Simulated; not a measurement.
## One system, several functionals: Li2O (antifluorite), {100} plane, cut in the gap of 1.16 Å between LiLi and O layers, slip along <100>

Plane waves (420 eV; r2SCAN 500 eV), PAW. Every level runs on PBE's geometry and lattice, references too; where a level's own lattice differs, its energies carry a bias. One fault in a tilted cell, atoms relaxed along the normal alone, height held. The relaxation kept the symmetry of its start, so a lower minimum of less symmetry isn't excluded. Γ-centred 8×8×2 mesh, Fermi-Dirac smearing of 0.05 eV. Scalar-relativistic, no spin-orbit coupling.

| level | highest fault energy of the shifts 1/6, 1/3, 1/2 and 2/3 (J/m²) | pressure of the bulk reference at PBE's lattice (GPa) | cost of a single point against PBEsol's (rough) |
|---|---|---|---|
| LDA | 1.63 | -6.9 | 1 |
| PBEsol | 1.65 | -2.4 | 1 |
| PBE | 1.71 | 0.0 | like PBEsol |
| r2SCAN | 1.78 | -2.8 | 2 |
